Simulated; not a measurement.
**A computed series for C: response to strain**

The reference is C in the diamond structure (space group Fd-3m, No. 227; a = 3.560 Å).

Strains are applied to the cell and any free atomic positions relax.

Computed with r2SCAN, spin-orbit coupling left out.

| change | band gap | volume per atom | electron mass |
|---|---|---|---|
| base | 4.36 eV | 5.64 Å³ | 1.8 mₑ along k, 0.28 mₑ across (off the special points) |
| isotropic strain +0.50 % | 4.33 eV | 5.73 Å³ | 1.7 mₑ along k, 0.28 mₑ across (off the special points) |
| isotropic strain +1.00 % | 4.29 eV | 5.81 Å³ | 1.4 mₑ along k, 0.28 mₑ across (off the special points) |
| isotropic strain +1.50 % | … | 5.90 Å³ | 1.5 mₑ along k, 0.28 mₑ across (off the special points) |
| isotropic strain +2.00 % | … | 5.99 Å³ | 1.5 mₑ along k, 0.28 mₑ across (off the special points) |
| isotropic strain +2.50 % | 4.19 eV | 6.07 Å³ | 1.5 mₑ along k, 0.28 mₑ across (off the special points) |
| isotropic strain +3.00 % | … | 6.16 Å³ | 1.5 mₑ along k, 0.28 mₑ across (off the special points) |

Question: Fill in the withheld entries from the trend.

Answer: 
- isotropic strain +1.50 %, band gap: 4.26 eV
- isotropic strain +2.00 %, band gap: 4.23 eV
- isotropic strain +3.00 %, band gap: 4.16 eV

Masses are band curvatures over ±0.01 Å⁻¹ around the edge. With so small a step the heavy mass along k carries numerical scatter, so its uneven changes between rows should not be read as a response to strain. Along k means along the line from Γ to the band edge. No phonon test of stability was made.
